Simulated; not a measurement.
**(Ga,Y)N: Ga$_{13}$Y$_{3}$N$_{16}$**

A 32-atom cell of (Ga,Y)N started in the wurtzite structure, site fractions Ga 0.812, Y 0.188, short-range order -0.03 in the first shell of the mixed sites (0 is random, a negative value favours unlike neighbours), space group Cm at the end.

All values below come from PBE (plane waves to 420 eV, PAW). No spin–orbit coupling; PBE gaps are too small against experiment. Its k-point mesh 4×4×2, Fermi–Dirac width 0.01 eV.

The volume per atom is 12.90 Å³ and the Ga–N bonds comes out as 1.998 Å on average, from 1.937 to 2.057 (52). The N–Y bonds is 2.198 Å on average, from 2.156 to 2.268 (12), so the cations keep four N neighbours on average, as in wurtzite, and the PBE gap over the mesh and listed points off it is 1.51 eV.

```xyz
32
Lattice="6.6378 -0.0096 -0.0037 -3.3272 5.7629 0.0000 -0.0059 -0.0034 10.8040" Properties=species:S:1:pos:R:3 pbc="T T T"
Ga    -0.0016     1.9201    -0.0460
Y      0.1316     1.9969     5.4972
Ga    -1.6905     4.7869     0.0081
Y     -1.6326     4.8203     5.3539
Ga     3.2822     1.9325    -0.0465
Ga     3.3254     1.9242     5.4176
Ga     1.6511     4.7576    -0.0465
Ga     1.6655     4.7992     5.4176
Ga     1.6673     1.0040     2.5659
Ga     1.6476     0.9338     8.2358
Ga     0.0395     3.8234     2.5659
Ga    -0.0311     3.8414     8.2358
Y      4.9222     0.9209     2.6869
Ga     4.9438     0.9333     8.1500
Ga     3.2450     3.7945     2.6255
Ga     3.2931     3.8222     8.1422
N      0.0774     1.9656     1.9360
N     -0.0115     1.9143     7.7329
N     -1.6898     4.7872     2.0269
N     -1.6751     4.7958     7.6217
N      3.1989     1.9952     1.8880
N      3.2728     1.9081     7.4650
N      1.6637     4.6542     1.8880
N      1.6253     4.7618     7.4650
N      1.8268     1.0431     4.5242
N      1.6474     0.9318    10.1939
N      0.1531     3.9419     4.5242
N     -0.0329     3.8422    10.1939
N      4.9404     0.9314     4.9324
N      4.9373     0.9296    10.1704
N      3.1930     3.7645     4.6450
N      3.2959     3.8238    10.1167
```
